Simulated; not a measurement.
Cell and atoms of amorphous silicon carbide (Si₂₄C₄₀): The frame is taken from the quench, at a set temperature of 300 K (mean kinetic temperature of the stretch 359 K), run with the CHGNet potential and a short-range wall. The volume is set by the preparation, not predicted. It is a model cell: composition and starting density were chosen by hand, and all elements were melted together. Levels lie close to the Fermi energy in this frame, and no moments were tried. The stretch lasted under a few ps.

```
CELL_PARAMETERS angstrom
      8.60856     0.00000     0.00000
      0.00000     8.60856     0.00000
      0.00000     0.00000     8.60856
ATOMIC_POSITIONS crystal
  Si 0.73957 0.52924 0.41915
  Si 0.45036 0.20877 0.96136
  Si 0.55238 0.40168 0.11640
  Si 0.36082 0.17109 0.46461
  Si 0.84571 0.04767 0.20288
  Si 0.48117 0.76650 0.04906
  Si 0.43792 0.80341 0.59291
  Si 0.21191 0.87821 0.33449
  Si 0.21341 0.54325 0.18176
  Si 0.63573 0.26742 0.38683
  Si 0.20861 0.83126 0.71889
  Si 0.59658 0.63839 0.70651
  Si 0.11891 0.61902 0.89382
  Si 0.98650 0.69632 0.58381
  Si 0.14571 0.14538 0.16918
  Si 0.64357 0.96492 0.90975
  Si 0.66595 0.09961 0.69055
  Si 0.18309 0.39154 0.66507
  Si 0.81778 0.64984 0.94421
  Si 0.98482 0.95598 0.85052
  Si 0.26652 0.06292 0.81785
  Si 0.04574 0.08163 0.54549
  Si 0.88945 0.31294 0.71733
  Si 0.48700 0.03905 0.16890
  C  0.75809 0.69387 0.55765
  C  0.88856 0.68425 0.15450
  C  0.82157 0.35080 0.49631
  C  0.10015 0.32456 0.96994
  C  0.64354 0.75720 0.89257
  C  0.22380 0.20253 0.97476
  C  0.22323 0.17595 0.62680
  C  0.92897 0.31059 0.37397
  C  0.57099 0.28734 0.78821
  C  0.07656 0.36800 0.13406
  C  0.66258 0.17935 0.17644
  C  0.55765 0.10899 0.50323
  C  0.13510 0.53760 0.51450
  C  0.53142 0.82657 0.24964
  C  0.31351 0.56398 0.89422
  C  0.72852 0.33315 0.85664
  C  0.30358 0.07292 0.29041
  C  0.43826 0.98303 0.96515
  C  0.93726 0.40526 0.23726
  C  0.40217 0.56944 0.38106
  C  0.09775 0.87177 0.52252
  C  0.81650 0.83089 0.22155
  C  0.35331 0.46966 0.76654
  C  0.07187 0.70229 0.11007
  C  0.40332 0.75391 0.36632
  C  0.01755 0.99314 0.06790
  C  0.86294 0.54697 0.25241
  C  0.97488 0.73990 0.80551
  C  0.60603 0.93807 0.56096
  C  0.24416 0.52590 0.39379
  C  0.50710 0.43700 0.74060
  C  0.04824 0.40344 0.83525
  C  0.54528 0.47757 0.33813
  C  0.38163 0.57159 0.05018
  C  0.11371 0.86560 0.13985
  C  0.72196 0.44287 0.97423
  C  0.88540 0.09310 0.70998
  C  0.70823 0.83178 0.48043
  C  0.98191 0.15152 0.34739
  C  0.69106 0.81083 0.31233
```

Level of theory: PBE, scalar-relativistic without spin-orbit coupling (plane waves to 420 eV, PAW). Sampling: one k-point at (1/4, 1/4, 1/4); Fermi-Dirac width 0.05 eV; no spin polarisation. One k-point is coarse where levels lie close to the Fermi energy, as here: forces can move by some tenths of an eV/Å on a denser mesh.

**Question.** What static pressure (without the ions' kinetic part) does the frame have on this sampling and cutoff?

**Answer.** 9.43 GPa

**Question.** Give the forces on the atoms.

**Answer.** 
| atom | Fx | Fy | Fz |
|---|---|---|---|
| Si1 | -0.23 | 2.56 | 0.51 |
| Si2 | -0.88 | 2.43 | -0.76 |
| Si3 | 0.16 | 1.59 | -0.35 |
| Si4 | -0.17 | 0.31 | 0.96 |
| Si5 | -0.06 | -0.52 | -0.50 |
| Si6 | 0.34 | -1.43 | -1.27 |
| Si7 | -0.44 | 0.29 | -1.43 |
| Si8 | 0.86 | -0.66 | 0.09 |
| Si9 | -1.63 | -0.30 | -0.13 |
| Si10 | 0.11 | -1.34 | -0.21 |
| Si11 | 0.69 | -0.78 | -1.41 |
| Si12 | 0.89 | -0.57 | 1.22 |
| Si13 | -2.34 | -0.16 | 0.80 |
| Si14 | -0.46 | -0.19 | -0.69 |
| Si15 | -1.10 | 1.83 | 0.73 |
| Si16 | 1.42 | -0.18 | 0.23 |
| Si17 | 0.12 | 0.66 | 0.17 |
| Si18 | 0.59 | -0.48 | -0.11 |
| Si19 | -0.98 | -1.23 | 0.61 |
| Si20 | -1.08 | 1.15 | 1.05 |
| Si21 | -0.36 | 0.87 | -0.31 |
| Si22 | -2.15 | -1.28 | -0.32 |
| Si23 | -0.98 | -0.40 | 0.26 |
| Si24 | 0.33 | -0.66 | 3.25 |
| C25 | 0.85 | -1.94 | 0.53 |
| C26 | 1.10 | 0.80 | -0.11 |
| C27 | -0.42 | -0.10 | 1.21 |
| C28 | 1.81 | -0.72 | 0.48 |
| C29 | -1.04 | -1.90 | 0.55 |
| C30 | -0.51 | 1.60 | -1.45 |
| C31 | -0.07 | 0.80 | -0.30 |
| C32 | 0.09 | -1.90 | -2.21 |
| C33 | 0.70 | -0.76 | 0.79 |
| C34 | -0.28 | -1.06 | 0.39 |
| C35 | 0.06 | -0.66 | 1.58 |
| C36 | 0.40 | -1.36 | 0.41 |
| C37 | -1.18 | 0.13 | 1.40 |
| C38 | -0.18 | -0.94 | 1.88 |
| C39 | 1.68 | -1.18 | -0.71 |
| C40 | -0.63 | 2.30 | 0.49 |
| C41 | 0.82 | -0.07 | -0.52 |
| C42 | -0.49 | 0.32 | -0.07 |
| C43 | 1.55 | 1.12 | -0.50 |
| C44 | 2.40 | 1.69 | -0.30 |
| C45 | -0.13 | -0.07 | 0.11 |
| C46 | 2.11 | -0.51 | -1.58 |
| C47 | -0.79 | 0.85 | 1.57 |
| C48 | 0.14 | -1.15 | 0.22 |
| C49 | 0.40 | -0.21 | -0.39 |
| C50 | 1.20 | -1.02 | -0.63 |
| C51 | 1.21 | 0.72 | -1.57 |
| C52 | -1.34 | 0.27 | -0.71 |
| C53 | -0.34 | 0.72 | -1.88 |
| C54 | -0.29 | -0.83 | 0.71 |
| C55 | 1.81 | -0.35 | -1.01 |
| C56 | -0.59 | 1.45 | -1.16 |
| C57 | -1.17 | -0.80 | -0.21 |
| C58 | 1.55 | 0.63 | 0.11 |
| C59 | -1.33 | -0.59 | -0.04 |
| C60 | 0.76 | 0.27 | -0.94 |
| C61 | 1.96 | 0.30 | -1.10 |
| C62 | -1.37 | 1.13 | -0.79 |
| C63 | 0.52 | 0.36 | 1.60 |
| C64 | -3.65 | 1.15 | 1.75 |
(forces in eV/Å)
